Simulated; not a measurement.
The structure below was relaxed with PBEsol (PAW; 420 eV plane waves; no spin-orbit coupling), at pressure 7.5 GPa.

Space group R-3, hexagonal axes (No. 148); a = 5.110 Å, b = 5.110 Å, c = 13.578 Å, α = 90.00°, β = 90.00°, γ = 120.00°

```csv
atom,site,symmetry,x,y,z
Li,6c,3.,0.0000,0.0000,0.3574
Nb,6c,3.,0.0000,0.0000,0.1427
O,18f,1,0.3537,0.0404,0.0864
```

Q: Write out a cell with all atoms.

A: 
```cif
data_Li6Nb6O18
_chemical_formula_sum 'Li6 Nb6 O18'
_space_group_name_H-M_alt 'P 1'
_space_group_IT_number 1
_cell_length_a 5.10972
_cell_length_b 5.10972
_cell_length_c 13.57826
_cell_angle_alpha 90.000
_cell_angle_beta 90.000
_cell_angle_gamma 120.000
loop_
_space_group_symop_operation_xyz
  'x, y, z'
loop_
_atom_site_label
_atom_site_type_symbol
_atom_site_fract_x
_atom_site_fract_y
_atom_site_fract_z
_atom_site_occupancy
Li1 Li 0.33333 0.66667 0.30924 1
Li2 Li 0.33333 0.66667 0.02410 1
Nb1 Nb 0.66667 0.33333 0.19060 1
Nb2 Nb 0.00000 0.00000 0.14273 1
O1 O 0.95960 0.31333 0.08637 1
O2 O 0.70706 0.02000 0.24696 1
O3 O 0.68667 0.64627 0.08637 1
O4 O 0.98000 0.68706 0.24696 1
O5 O 0.35373 0.04040 0.08637 1
O6 O 0.31294 0.29294 0.24696 1
Li3 Li 0.00000 0.00000 0.64257 1
Li4 Li 0.00000 0.00000 0.35743 1
Nb3 Nb 0.33333 0.66667 0.52393 1
Nb4 Nb 0.66667 0.33333 0.47607 1
O7 O 0.62627 0.64667 0.41970 1
O8 O 0.37373 0.35333 0.58030 1
O9 O 0.35333 0.97960 0.41970 1
O10 O 0.64667 0.02040 0.58030 1
O11 O 0.02040 0.37373 0.41970 1
O12 O 0.97960 0.62627 0.58030 1
Li5 Li 0.66667 0.33333 0.97590 1
Li6 Li 0.66667 0.33333 0.69076 1
Nb5 Nb 0.00000 0.00000 0.85727 1
Nb6 Nb 0.33333 0.66667 0.80940 1
O13 O 0.29294 0.98000 0.75304 1
O14 O 0.04040 0.68667 0.91363 1
O15 O 0.02000 0.31294 0.75304 1
O16 O 0.31333 0.35373 0.91363 1
O17 O 0.68706 0.70706 0.75304 1
O18 O 0.64627 0.95960 0.91363 1
```
This is the conventional cell.

Load acts through the strain it causes; cell and atoms are relaxed under it. Stability against distortions was not tested. Competing high-pressure phases were not computed. The cell was made from LiNbO$_{3}$ (space group R-3, No. 148) by this change: pressure 7.5 GPa.
